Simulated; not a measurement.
Structure of partly ordered Si27N36 on rock-salt TiN (001) (periodic cell): The frame is taken from a snapshot of dynamics held at 1440 K (mean kinetic temperature of the stretch 1516 K), run with the CHGNet potential and a short-range wall. N atoms were pushed apart under 1.9 Å during the dynamics, to hinder bonds among them. The film was packed at a set density and make-up, and crystal atoms are held in the hot stages. The stretch lasted under a few ps.

```xyz
127
Lattice="8.4938 0.0000 0.0000 0.0000 8.4938 0.0000 0.0000 0.0000 19.2852" Properties=species:S:1:pos:R:3 pbc="T T T"
N      1.9571     0.2116     0.6695
N      0.0419     2.2113     0.4239
N      2.2946     4.2859     0.5228
N      8.4087     6.5005     0.4772
N      6.5655     0.4929     0.4188
N      4.6351     2.2025     0.2784
N      6.3969     4.3166     0.4921
N      4.0341     6.2605     0.3793
N      2.2488     2.2479     2.3020
N      8.4350     0.3449     2.6489
N      2.0095     6.4795     2.5360
N      8.2869     4.4048     2.5527
N      6.3101     2.1258     2.6583
N      4.2611     8.3044     2.1426
N      6.2224     6.3758     2.4740
N      4.0915     4.3462     2.5852
N      2.0792     0.1806     4.6559
N      8.3341     2.1158     4.6208
N      2.0772     4.3698     4.4036
N      0.1272     6.5130     4.6723
N      6.3475     8.4698     4.6599
N      4.1121     2.1972     4.3389
N      6.2396     4.3684     4.6272
N      4.4371     6.4424     4.6890
N      2.0358     2.2279     6.5208
N      8.1664     0.3624     6.7582
N      2.1990     6.4656     6.6906
N      8.4754     4.4507     6.5966
N      6.1264     2.2612     6.7670
N      3.9572     0.1141     6.4078
N      6.4146     6.5078     6.7193
N      4.0480     4.3657     6.8937
Ti     0.1101     0.2049     0.3019
Ti     2.1106     2.1712     0.1779
Ti     0.1486     4.3180     0.4439
Ti     1.9680     6.1922     0.3427
Ti     4.2219     8.3989     0.1844
Ti     6.5828     2.3396    18.8000
Ti     4.5217     4.3812     0.3096
Ti     6.4767     6.3700     0.2345
Ti     8.2348     2.1758     2.4796
Ti     2.1797     0.2984     2.6375
Ti     0.0946     6.6622     2.4293
Ti     2.0572     4.5575     2.3275
Ti     4.1308     2.1274     2.0676
Ti     6.5623     8.4631     2.5463
Ti     4.1906     6.3601     2.4036
Ti     6.1193     4.4586     2.5481
Ti     8.3600     0.1736     4.8063
Ti     2.0081     2.3339     4.3954
Ti     8.3647     4.4401     4.3587
Ti     2.1101     6.7175     4.7086
Ti     4.3597     0.1839     4.2169
Ti     6.2137     2.2956     4.6306
Ti     4.1533     4.4553     4.7498
Ti     6.5398     6.4377     4.7298
Ti     8.2753     2.3258     6.6325
Ti     1.8118     0.3847     7.0353
Ti     0.1244     6.6327     6.7774
Ti     1.9884     4.4780     6.7058
Ti     4.0951     2.3374     6.3989
Ti     6.1361     0.2021     6.5668
Ti     4.1792     6.7924     6.5541
Ti     6.1532     4.2873     6.8671
Si     6.3847     6.4151     8.6657
Si     0.2139     6.4788    17.6431
Si     1.5819     2.4408    14.4818
Si     6.4249     2.5152    15.8785
Si     3.1441     6.3614    16.9617
Si     3.3468     3.6165    12.6527
Si     5.3694     8.2608    14.4592
Si     2.7964     5.1261    14.4399
Si     5.8750     5.1727    14.0559
Si     0.5198     1.0676    16.6093
Si     6.4975     1.6822     8.5903
Si     8.0083     0.8555    13.8258
Si     3.5869     4.1642     8.5262
Si     5.9149     0.1381    11.3077
Si     5.8708     5.5098    16.2967
Si     2.0001     6.4604    11.9719
Si     3.1633     7.9075     9.7084
Si     3.6969     0.8526    16.8045
Si     3.2707     3.2973    16.9532
Si     0.1610     4.0128     8.4595
Si     4.6524     5.6937    10.7954
Si     7.5153     6.8296    12.0020
Si     4.4513     2.2656    10.1688
Si     3.3418     0.6919    12.3711
Si     0.9518     6.1790     9.6804
Si     2.2456     7.9397    14.5518
Si     0.0920     4.1734    12.8534
N      3.3126     1.0069    10.6339
N      8.0059     5.8153     8.6649
N      1.0539     0.7014    14.8392
N      0.0706     2.5172    13.3805
N      6.2692     4.1369    15.2630
N      4.1679     2.5394     8.5150
N      4.0244     7.8741    17.4889
N      7.7382     2.7756     8.9865
N      6.7159     0.8414    14.9777
N      1.6683     5.7288    17.7522
N      4.2858     3.9350    11.1643
N      3.9977     4.8555    17.2741
N      2.1349     7.9722    12.9719
N      1.8926     4.5771     9.1286
N      7.0597     5.7535    17.5012
N      4.7870     5.5598     8.8261
N      7.7251     2.1000    16.9966
N      1.8391     4.6052    12.3755
N      4.9072     0.1456    12.7465
N      1.7194     7.7216     8.9789
N      2.2326     3.7163    15.4693
N      6.0033     6.8605    10.8460
N      4.1568     4.9691    13.7326
N      7.2577     5.3977    13.0258
N      3.1879     6.6592    10.8724
N      7.5819     8.4766    12.4038
N      5.9515     8.1663     8.5637
N      4.7297     2.2998    16.6857
N      5.8079     6.5159    15.0924
N      6.0674     1.5294    10.3630
N      0.3956     8.1698    17.3740
N      2.4382     6.4523    15.2929
N      3.8241     0.2914    15.0532
N      2.1736     1.9044    17.1514
N      0.3103     6.0844    11.2416
N      2.7988     2.1832    13.1654
```

Computed with PBE, scalar-relativistic without spin-orbit coupling (plane waves to 420 eV, PAW). Sampling: a 2×2×1 Γ-centred mesh; Fermi-Dirac width 0.1 eV; no spin polarisation.

### Question
What static pressure (without the ions' kinetic part) does the frame have on this sampling and cutoff?

### Answer
3.02 GPa

### Question
List the forces that the calculation returns.

### Answer

| atom | Fx | Fy | Fz |
|---|---|---|---|
| N1 | 2.11 | -1.09 | -2.30 |
| N2 | 0.21 | 1.11 | -1.08 |
| N3 | -1.20 | -1.40 | -2.67 |
| N4 | 1.20 | -0.15 | -3.08 |
| N5 | -0.71 | -2.04 | -0.92 |
| N6 | -1.60 | -0.08 | -1.71 |
| N7 | 1.27 | -0.39 | -1.17 |
| N8 | 1.79 | 1.72 | -0.31 |
| N9 | -2.36 | 0.60 | 0.50 |
| N10 | 2.07 | -3.45 | -0.95 |
| N11 | 1.66 | 1.52 | -0.35 |
| N12 | 1.55 | -0.05 | -3.30 |
| N13 | -0.15 | 0.54 | -0.86 |
| N14 | 0.01 | 3.60 | 1.94 |
| N15 | 1.78 | 1.44 | -0.43 |
| N16 | 1.09 | -0.28 | -1.70 |
| N17 | -0.35 | 0.45 | 0.04 |
| N18 | 0.18 | 3.02 | -0.59 |
| N19 | -0.60 | 0.66 | 1.96 |
| N20 | -1.09 | 0.32 | 0.12 |
| N21 | 0.02 | 1.37 | -2.21 |
| N22 | 0.52 | 0.68 | 0.69 |
| N23 | 0.68 | 0.03 | 0.78 |
| N24 | -2.05 | 1.12 | -1.04 |
| N25 | -0.91 | 1.23 | 0.87 |
| N26 | 2.74 | -1.70 | 1.55 |
| N27 | -0.62 | 0.66 | -0.02 |
| N28 | -0.89 | -0.72 | 1.50 |
| N29 | 0.62 | -0.09 | 1.33 |
| N30 | 1.24 | 1.97 | 0.42 |
| N31 | -0.79 | -0.82 | 0.98 |
| N32 | 0.45 | 0.53 | -3.65 |
| Ti33 | -1.90 | -0.34 | -0.04 |
| Ti34 | 0.27 | 0.88 | 0.79 |
| Ti35 | -2.28 | -0.61 | 1.58 |
| Ti36 | 1.48 | 2.38 | 1.48 |
| Ti37 | 0.58 | 0.22 | 1.56 |
| Ti38 | 0.32 | -1.54 | 1.80 |
| Ti39 | -3.34 | -0.98 | -0.40 |
| Ti40 | -1.04 | -0.17 | 0.80 |
| Ti41 | 0.53 | 2.37 | 0.09 |
| Ti42 | -1.04 | -2.48 | -2.27 |
| Ti43 | -1.73 | -0.77 | 2.07 |
| Ti44 | 0.31 | -3.18 | 4.19 |
| Ti45 | 3.15 | 0.30 | 3.51 |
| Ti46 | -3.43 | 0.62 | -1.75 |
| Ti47 | -0.79 | 0.97 | 0.24 |
| Ti48 | 1.63 | -1.84 | 0.17 |
| Ti49 | 1.00 | -0.93 | -1.96 |
| Ti50 | 0.50 | -0.22 | 1.79 |
| Ti51 | 1.03 | -0.75 | 3.55 |
| Ti52 | -0.43 | -1.55 | -1.45 |
| Ti53 | -1.35 | -0.84 | 2.66 |
| Ti54 | 0.52 | -0.20 | -0.56 |
| Ti55 | -0.12 | -1.35 | -1.15 |
| Ti56 | -1.04 | -0.84 | -0.64 |
| Ti57 | 1.21 | -0.39 | -1.07 |
| Ti58 | 0.89 | -1.90 | -1.46 |
| Ti59 | -0.98 | 0.08 | -1.46 |
| Ti60 | 0.25 | -0.93 | -2.93 |
| Ti61 | -1.36 | -2.36 | 0.97 |
| Ti62 | 0.02 | -0.51 | 1.92 |
| Ti63 | -0.41 | -1.55 | 1.76 |
| Ti64 | -0.26 | 0.30 | -2.90 |
| Si65 | -2.00 | 3.33 | -1.51 |
| Si66 | -3.58 | 2.03 | 0.29 |
| Si67 | 0.67 | -0.29 | -1.86 |
| Si68 | -1.01 | -2.15 | 1.06 |
| Si69 | -0.76 | -0.01 | 2.14 |
| Si70 | 1.44 | 3.62 | -3.11 |
| Si71 | -0.47 | 0.49 | 0.77 |
| Si72 | -5.81 | -1.75 | 3.05 |
| Si73 | -0.12 | 0.32 | -2.66 |
| Si74 | 0.89 | 1.71 | 1.36 |
| Si75 | -0.54 | -1.74 | 1.60 |
| Si76 | -0.69 | 1.54 | -0.90 |
| Si77 | 1.37 | 1.30 | 1.02 |
| Si78 | 0.91 | -0.19 | 0.97 |
| Si79 | 0.92 | -3.10 | 7.30 |
| Si80 | -2.48 | -0.95 | 3.17 |
| Si81 | 2.07 | 2.89 | -1.29 |
| Si82 | 0.32 | 0.62 | -2.34 |
| Si83 | 0.06 | 1.13 | -1.32 |
| Si84 | 0.91 | 2.68 | -0.26 |
| Si85 | 0.00 | -0.92 | -2.92 |
| Si86 | -1.67 | -1.53 | -0.36 |
| Si87 | 0.09 | -0.18 | 0.17 |
| Si88 | -1.60 | 0.44 | 0.08 |
| Si89 | 0.80 | 1.10 | -4.47 |
| Si90 | 3.55 | 1.65 | 4.05 |
| Si91 | -0.23 | -0.16 | -1.70 |
| N92 | 0.04 | -0.53 | 1.96 |
| N93 | 1.53 | -1.01 | 2.33 |
| N94 | -1.62 | 1.11 | 1.60 |
| N95 | 0.65 | 0.94 | 1.91 |
| N96 | 0.78 | -2.82 | 1.54 |
| N97 | 0.29 | 0.21 | 3.33 |
| N98 | -1.20 | -2.20 | 0.23 |
| N99 | 0.23 | -0.27 | -1.10 |
| N100 | -1.51 | 0.67 | -1.33 |
| N101 | 0.72 | 0.39 | -1.68 |
| N102 | 0.02 | -1.37 | 0.29 |
| N103 | 2.95 | 1.60 | -1.52 |
| N104 | 0.01 | -1.60 | -5.86 |
| N105 | -1.82 | 0.50 | -0.96 |
| N106 | 1.28 | 1.15 | 0.21 |
| N107 | 0.38 | -0.78 | 3.83 |
| N108 | -1.90 | 2.18 | -0.71 |
| N109 | 0.28 | 0.71 | 2.77 |
| N110 | 0.98 | -0.41 | -0.14 |
| N111 | -3.35 | -1.42 | 0.47 |
| N112 | 0.24 | 0.49 | -2.10 |
| N113 | 2.12 | 0.07 | 1.67 |
| N114 | 4.86 | -2.51 | -4.44 |
| N115 | -0.12 | -0.53 | 0.08 |
| N116 | 1.81 | -1.65 | 0.40 |
| N117 | -0.70 | -1.03 | -0.44 |
| N118 | 0.81 | 1.15 | -0.12 |
| N119 | 1.40 | -0.56 | -0.21 |
| N120 | -1.25 | 6.36 | -4.64 |
| N121 | -1.82 | 0.96 | 0.50 |
| N122 | -0.37 | -2.83 | 1.55 |
| N123 | -0.59 | 1.72 | 1.74 |
| N124 | -2.08 | -0.19 | 0.40 |
| N125 | 0.42 | -2.46 | 0.37 |
| N126 | 3.27 | 1.86 | -0.04 |
| N127 | 0.17 | -1.90 | 0.59 |
(forces in eV/Å)
